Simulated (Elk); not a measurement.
Elk run on a sheet of Te2Pt (3 atoms in the cell): self-consistent single point.

Computed with PBE, all-electron FP-LAPW, Elk's shipped species files, APW+lo basis with extra local orbitals (Elk).

The change in words: lattice scaled in the plane by 0.98. Reference geometry:
```yaml
crystal:
  lattice:
    - [4.01356, 0.00000, 0.00000]
    - [-2.00678, 3.47585, 0.00000]
    - [0.00000, 0.00000, 17.26327]
  atoms:
    - { symbol: Pt, position: [0.00000, 0.00000, 0.50000] }
    - { symbol: Te, position: [0.33333, 0.66667, 0.59452] }
    - { symbol: Te, position: [0.66667, 0.33333, 0.40548] }
```

Reference input (self-consistent single point, DFT, PBE, all-electron FP-LAPW, Elk's shipped species files, APW+lo basis with extra local orbitals): xctype = 20; rgkmax = 7.5; stype = 3; swidth = 0.00367493 Ha; ngridk = 8 8 1; gmaxvr = 16 1/bohr; nxlo = 2; lorbcnd = true; rmtscf = 0.93; lmaxi = 3. This run's input differs from it in these lines:

```diff
@@ -31,4 +31,4 @@
 avec
-    7.5845394519    0.0000002825    0.0000000000
-   -3.7922699706    6.5684037001    0.0000000000
+    7.4328489464   -0.0000001204    0.0000000000
+   -3.7164243689    6.4370360702    0.0000000000
     0.0000000000    0.0000000000   32.6228579846
```

Output (repeated stretches shortened):

```
│ Self-consistent loop started │
│ Loop number : 1 │
 total energy                :     -32022.0631528
│ Loop number : 2 │
 total energy                :     -32023.4668267
RMS change in Kohn-Sham potential (target) :   0.1935410716     (  0.1000000000E-05)
Absolute change in total energy (target)   :    1.403673921     (  0.1000000000E-03)
│ Loop number : 3 │
 total energy                :     -32023.9291359
RMS change in Kohn-Sham potential (target) :   0.1831628859     (  0.1000000000E-05)
Absolute change in total energy (target)   :   0.8132277133     (  0.1000000000E-03)
│ Loop number : 4 │
   [... lines left out ...]
Absolute change in total energy (target)   :   0.2028528725E-02 (  0.1000000000E-03)
│ Loop number : 15 │
 total energy                :     -32040.8706980
RMS change in Kohn-Sham potential (target) :   0.1252886148E-05 (  0.1000000000E-05)
Absolute change in total energy (target)   :   0.6127479974E-03 (  0.1000000000E-03)
│ Loop number : 16 │
 total energy                :     -32040.8704929
RMS change in Kohn-Sham potential (target) :   0.6117705477E-06 (  0.1000000000E-05)
Absolute change in total energy (target)   :   0.5197196879E-04 (  0.1000000000E-03)
Convergence targets achieved

│ Loop number : 17 │

Energies :
 Fermi                       :    -0.157910613883E-01
 total energy                :     -32040.8705822

Density of states at Fermi energy :    35.48350926
 (states/Hartree/unit cell)

Estimated indirect band gap :   0.3734367092E-02
 from k-point      2 to k-point      9
Estimated direct band gap   :   0.3079089202E-01
 at k-point      3

Charges :
 core                        :    120.0000000
 valence                     :    62.00000000
 interstitial                :    6.639478108
 muffin-tins (core leakage)
  species :    1 (Pt)
   atom    1                 :    76.73777753     (  0.4374211270E-03)
  species :    2 (Te)
   atom    1                 :    49.31137218     (  0.1098843975E-02)
   atom    2                 :    49.31137218     (  0.1098843975E-02)
 total in muffin-tins        :    175.3605219
 total calculated charge     :    181.9885978
 total charge                :    182.0000000
 error                       :   0.1140217243E-01

│ Self-consistent loop stopped │
```

The run converged in 17 iterations. The count includes the last loop, which Elk runs after its targets are met. Against the reference run the free energy falls by 40.8 meV/atom.

The starting cell was generated: these elements placed on a structure prototype, without a prior relaxation; it need not be a known phase or ordering of this composition. For this run, on top of that: lattice scaled in the plane by 0.98. Spin-orbit coupling is off. Spin polarisation is off. Values depend on the basis (sphere radii, cutoffs, local orbitals), which need not be converged. The log's line on a gap gives a spacing of levels on this mesh, which the program prints for metals too.

Cost on one core of a shared machine: roughly 90 s.
